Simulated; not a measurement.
# One structure in several materials: (110) film, 3 layers, bare

Computed with PBE (plane waves to 420 eV, PAW).

Model cells with vacuum, each cut from its own PBE crystal and relaxed in the symmetry of the start; in-plane lattice held, smallest surface cell. Spin was allowed only where a name says so.

No spin-orbit coupling.

```csv
material,gap (eV)
"AlN (zinc blende, the less common polytype)",1.59
"CdSe (zinc blende, the less common polytype)",…
BN (zinc blende),0.48
InAs (zinc blende),0.55
ZnS (zinc blende),2.42
ZnSe (zinc blende),1.91
GaP (zinc blende),0.52
CdTe (zinc blende),1.47
GaAs (zinc blende),…
```

Task: Complete the blanks.

Result: 
- CdSe (zinc blende, the less common polytype), gap (eV): 1.46
- GaAs (zinc blende), gap (eV): 0.35
